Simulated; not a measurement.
# Surface energy of the W(111) slab, the mean of its two faces: levels of theory

Subject: the surface energy of the W(111) slab, the mean of its two faces. Reaction: 16 W (bcc) → cell A.

A: a slab of W (bcc, Im-3m) cut along (111), 16 atoms, hexagonal cell of 4.50 Å (17.6 Å²), symmetry P-3m1 within 0.02 Å, 13.2 Å thick under 17 Å of vacuum, in-plane vectors held at the crystal's; planes from bottom to top: W × 16; all atoms within 0.5 Å of the crystal's sites, in a cell too small to show a reconstruction; spin state with PBE: run without spin.

Setting: static, neutral cells (PAW) whose structures rest at the PBE level. The program runs with its PAW set soft_1. Other levels take these structures. The lattices are those relaxed with PBE, so at other levels the solids can be strained, which adds to the spread. A dispersion term (D3(BJ), or D4 for r2SCAN) was computed beside these levels and is taken off wherever the name lacks it. The runs are scalar-relativistic, without spin-orbit coupling.

```tsv
Functional	value (J/m²)
PBE	3.53
PBE+D3(BJ)	4.41
LDA	…
PBEsol	…
RPBE	3.36
r2SCAN+D4	4.10
```

Question: Complete the blanks.

Answer: 
- LDA, value (J/m²): 3.87
- PBEsol, value (J/m²): 3.83

The levels shown span 1.05 J/m², from RPBE (3.36) to PBE+D3(BJ) (4.41).

Rough cost of one single point on cell A, against PBEsol's on the same shared machine and with each level's own mesh and cutoff: r2SCAN about 2 times.
